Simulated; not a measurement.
The reference is Nb in the bcc (W type) structure (space group Im-3m, No. 229; a = 3.311 Å; relaxed with 0.1 eV smearing). Axes: x, y, z lie along the cube axes.

Method: PBE, scalar-relativistic without spin-orbit coupling.

The change: the cell is stretched by 0.50 % along z with no lateral relaxation, atoms relaxed at fixed cell.

**Question.** Estimate the effect on the stress.

**Answer.** The stress (xx, yy, zz, yz, xz, xy; compression positive) comes out as (-0.7, -0.7, -1.2, 0.0, 0.0, 0.0) GPa.

The cells carry an imposed strain or load. Stability against distortions was not tested. The final runs are not spin-polarised.
